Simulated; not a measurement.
Levels about the gap of amorphous B₂₂Li₁₄O₄₀ (76 atoms in a cell of 838 Å³, 1.93 g/cm³; zone centre alone, so wide bands show as single levels with stretches between that a denser mesh fills), at the geometry that PBE relaxed, where it gives 0.0 GPa on a denser mesh. The participation number counts the atoms over which a state spreads; weights are charges in smoothed Voronoi cells. The levels come from a single point, so bond lengths are those of that geometry. Method of the levels: PBE, scalar-relativistic without spin-orbit coupling. Sampling: the zone centre alone; Fermi-Dirac width 0.02 eV; no spin polarisation. At PBE the levels at the filled edge of the gap are localised (band-tail or defect states), and the nearest spread-out levels lie 5.6 eV apart at the zone centre.

Preparation: random packing, a CHGNet melt and quench, and a DFT relaxation. O atoms were pushed apart under 1.9 Å during the dynamics, to hinder bonds among them. The hot cell started wider than the set density and was brought back towards it in steps. It is the lowest in DFT energy of 2 quenches. It is a model cell: composition and starting density were chosen by hand, and all elements were melted together. No dispersion term was used. Its density started from a set value of 1.93 and ended at 1.93 g/cm³. The simulated quench (nominally 210 K/ps over its main leg) is rapid and tends to freeze in more defects than a deposited or slowly cooled glass has. Values belong to this one cell and scatter from quench to quench. Volume and shape were free in the relaxation.

```tsv
E - E(highest filled), eV	filling	participation number	largest on	weight O	weight B	weight Li
-1.05	filled	12.7	O, 3 neighbours	0.90	0.05	0.05
-0.97	filled	10.7	O, 4 neighbours	0.90	0.04	0.05
-0.94	filled	3.8	O, 3 neighbours	0.90	0.05	0.05
-0.62	filled	4.7	O, 3 neighbours	0.92	0.05	0.04
-0.58	filled	5.3	O, 3 neighbours	0.89	0.05	0.06
-0.43	filled	3.5	O, 3 neighbours	0.90	0.04	0.06
0.00	filled	2.9	O, 3 neighbours	0.90	0.03	0.06
4.09	empty	41.7	B, 3 neighbours	0.49	0.32	0.20
4.18	empty	10.0	B, 3 neighbours	0.36	0.57	0.08
4.94	empty	10.4	B, 3 neighbours	0.34	0.62	0.04
5.07	empty	11.0	B, 3 neighbours	0.35	0.61	0.03
5.36	empty	36.0	Li, 3 neighbours	0.46	0.27	0.27
5.40	empty	14.7	B, 3 neighbours	0.40	0.45	0.15
5.54	empty	11.2	B, 3 neighbours	0.40	0.52	0.08
```

Most localised among these is the filled level at +0.00 eV, on a O atom, which has 3 neighbours (B 1.35 Å, Li 1.84 Å, Li 1.96 Å).
